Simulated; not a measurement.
A structure of (Sn)16/(HgSe)2 zinc blende (110) superlattice on Sn (the substrate's cell is 0.1 % off cubic on its mesh, so the two in-plane strains differ) off equilibrium:

```xyz
36
Lattice="4.7104 0.0000 0.0000 0.0000 6.6520 0.0000 0.0000 0.0000 41.9480" Properties=species:S:1:pos:R:3 pbc="T T T"
Sn     0.0000     0.0000     0.0000
Sn     2.3552     1.6630     0.0000
Sn     2.3552     3.3260     2.3552
Sn     0.0000     4.9890     2.3552
Sn     0.0000     0.0000     4.7104
Sn     2.3552     1.6630     4.7104
Sn     2.3552     3.3260     7.0656
Sn     0.0000     4.9890     7.0656
Sn     0.0000     0.0000     9.4208
Sn     2.3552     1.6630     9.4208
Sn     2.3552     3.3260    11.7760
Sn     0.0000     4.9890    11.7760
Sn     0.0000     0.0000    14.1312
Sn     2.3552     1.6630    14.1312
Sn     2.3552     3.3260    16.4864
Sn     0.0000     4.9890    16.4864
Sn     0.0000     0.0000    18.8416
Sn     2.3552     1.6630    18.8416
Sn     2.3552     3.3260    21.1968
Sn     0.0000     4.9890    21.1968
Sn     0.0000     0.0000    23.5520
Sn     2.3552     1.6630    23.5520
Sn     2.3552     3.3260    25.9072
Sn     0.0000     4.9890    25.9072
Sn     0.0000     0.0000    28.2624
Sn     2.3552     1.6630    28.2624
Sn     2.3552     3.3260    30.6176
Sn     0.0000     4.9890    30.6176
Sn     0.0000     0.0000    32.9727
Sn     2.3552     1.6630    32.9727
Sn     2.3552     3.3260    35.3280
Sn     0.0000     4.9890    35.3280
Hg     0.0000     0.0000    37.5718
Se     2.3552     1.6630    37.5718
Hg     2.3552     3.3260    39.7042
Se     0.0000     4.9890    39.7042
```

Method: PBE (plane waves to 420 eV, PAW). No spin–orbit coupling. Its k-point mesh 7×5×1, Fermi–Dirac width 0.01 eV.

**Question.** What forces act on the atoms (eV/Å, in the order given), and what is the pressure?

**Answer.** 
```csv
atom,Fx,Fy,Fz
Sn1,0.000,-0.304,-0.308
Sn2,0.000,0.065,-0.195
Sn3,0.000,-0.114,0.060
Sn4,0.000,-0.121,-0.020
Sn5,0.000,0.041,-0.004
Sn6,0.000,0.032,0.012
Sn7,0.000,-0.021,0.003
Sn8,0.000,-0.023,0.007
Sn9,0.000,0.011,-0.005
Sn10,0.000,0.009,0.007
Sn11,0.000,0.000,-0.001
Sn12,0.000,-0.011,0.002
Sn13,0.000,0.010,-0.001
Sn14,0.000,-0.006,0.001
Sn15,0.000,0.009,-0.001
Sn16,0.000,-0.011,0.000
Sn17,0.000,0.009,0.001
Sn18,0.000,-0.011,0.000
Sn19,0.000,0.010,0.001
Sn20,0.000,-0.006,-0.001
Sn21,0.000,0.000,0.001
Sn22,0.000,-0.011,-0.002
Sn23,0.000,0.011,0.005
Sn24,0.000,0.009,-0.007
Sn25,0.000,-0.021,-0.003
Sn26,0.000,-0.023,-0.007
Sn27,0.000,0.041,0.004
Sn28,0.000,0.032,-0.012
Sn29,0.000,-0.114,-0.060
Sn30,0.000,-0.121,0.020
Sn31,0.000,-0.304,0.308
Sn32,0.000,0.065,0.195
Hg33,0.000,0.031,-0.369
Se34,0.000,0.403,-0.631
Hg35,0.000,0.031,0.369
Se36,0.000,0.403,0.631
```

Pressure: -0.18 GPa.
